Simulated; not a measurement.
**Response to strain in AlFe**

Take AlFe in the CsCl type structure (space group Pm-3m, No. 221; a = 2.8760 Å; ferromagnetic; relaxed with 0.1 eV smearing) as the base.

Strains are applied to the cell and any free atomic positions relax.

All numbers come from PBE (PAW, no spin-orbit coupling).

Candidates:
(a) isotropic strain −1.69 %
(b) isotropic strain +3.45 %
(c) isotropic strain −0.42 %

Notes on the quantities. energy relative to the base: free energy F.

Problem. Order them by energy relative to the base, highest first.

Solution. (b) isotropic strain +3.45 % (+62 meV/atom), (a) isotropic strain −1.69 % (+18 meV/atom), (c) isotropic strain −0.42 % (+1.0 meV/atom)

Other magnetic orders, which the real material may have, were not ruled out. Whether these cells are dynamically stable was not tested.
